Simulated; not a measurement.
Starting structure for a constructed model of the (110) surface of bcc Mo, a cell of two sites (a+b, b-a) surface alloy, Bi on one Mo site of the top plane (bottom of the slab: a bare face, its two planes held).

```
CELL_PARAMETERS angstrom
      1.82490     2.58080     0.00000
     -3.64980     2.58080     0.00000
      0.00000     0.00000    27.50000
ATOMIC_POSITIONS crystal
  Mo 0.50000 0.00000 0.29714
  Mo 0.00000 0.50000 0.29714
  Mo 0.00000 0.00000 0.37842
  Mo 0.50000 0.50000 0.37842
  Mo 0.50000 0.00000 0.45969
  Mo 0.00000 0.50000 0.45969
  Mo 0.00000 0.00000 0.54096
  Mo 0.50000 0.50000 0.54096
  Mo 0.50000 0.00000 0.62224
  Mo 0.00000 0.50000 0.62224
  Bi 0.00000 0.00000 0.70286
  Mo 0.50000 0.50000 0.70286
```

The numbers are results of PBE (plane waves to 420 eV, PAW), not measurements.

Set-up: 12 atoms, 11.2 Å thick at the start with caps and adatoms (thin: gaps and levels are the slab's own); mesh 12x9x1; 0.1 eV smearing; dipole correction on; 4 atoms held, the rest relaxed; symmetry of the start imposed; no spin, no spin-orbit, no U. Held atoms (counted from 1): 1, 2, 3, 4.

### Question
Which atoms move most when this structure relaxes, how far, and what energy is gained?

### Answer
the energy falls by 0.99 eV; Bi moves outward, away from the Mo plane below it. It is one candidate, not shown to be the stable structure of the face. Moves over a fifth of the largest (Å, atoms counted from 1):

```json
[
 {"atom": "Bi11", "Δx": "0.00", "Δy": "0.00", "Δz": "0.74"},
 {"atom": "Mo12", "Δx": "0.00", "Δy": "0.00", "Δz": "-0.23"}
]
```

Path of the relaxation:

```tsv
step	E − E_final (eV)	largest force component (eV/Å)
1	0.986	3.291
2	0.425	1.222
3	0.147	0.722
4	0.028	0.263
5	0.001	0.077
6	0.000	0.042
7	0.000	0.013
```
